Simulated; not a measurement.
```xyz
32
Lattice="4.2575 0.0000 0.0000 0.0000 6.8643 0.0000 0.0000 0.0000 29.9737" Properties=species:S:1:pos:R:3 pbc="T T T"
Cd     0.0000    -0.0180    -0.0136
Se     0.0000     2.6382    -0.0819
Cd     2.1288     3.4163     1.3030
Se     2.1288     6.0686     1.3742
Cd     2.1288    -0.0158     3.9265
Se     2.1288     2.6364     3.8553
Cd     0.0000     3.4141     5.2432
Se     0.0000     6.0703     5.3115
Mg     0.0000    -0.0107     7.7778
Se     0.0000     2.5781     7.7873
Mg     2.1288     3.4214     8.9988
Se     2.1288     6.0171     8.9993
Mg     2.1288    -0.0170    11.4576
Se     2.1288     2.5839    11.4567
Mg     0.0000     3.4146    12.6860
Se     0.0000     6.0161    12.6861
Mg     0.0000    -0.0176    15.1442
Se     0.0000     2.5835    15.1439
Mg     2.1288     3.4145    16.3725
Se     2.1288     6.0157    16.3729
Mg     2.1288    -0.0176    18.8307
Se     2.1288     2.5836    18.8304
Mg     0.0000     3.4145    20.0590
Se     0.0000     6.0156    20.0594
Mg     0.0000    -0.0175    22.5172
Se     0.0000     2.5840    22.5171
Mg     2.1288     3.4151    23.7457
Se     2.1288     6.0161    23.7466
Mg     2.1288    -0.0107    26.2045
Se     2.1288     2.5850    26.2040
Mg     0.0000     3.4214    27.4254
Se     0.0000     6.0102    27.4159
```

Method: PBE (plane waves to 420 eV, PAW). Scalar-relativistic, without spin–orbit coupling; PBE gaps are too small against experiment. Its k-point mesh 6×4×1, Fermi–Dirac width 0.01 eV.

Task: This cell holds two materials in layers. Name them, and give its gap.

Result: A (10-10) superlattice of 2 layers of CdSe and 6 of MgSe (both in the wurtzite type), in-plane lattice that of MgSe; the cell holds Cd4Se16Mg12 (MgSe held in this type, which need not be the stable form).
* **strain of bulk CdSe held on this lattice, in plane and along the normal**: -2.87 and -4.06 %, then +3.72 %
* **PBE gap of the superlattice over the mesh and listed points off it**: 1.42 eV
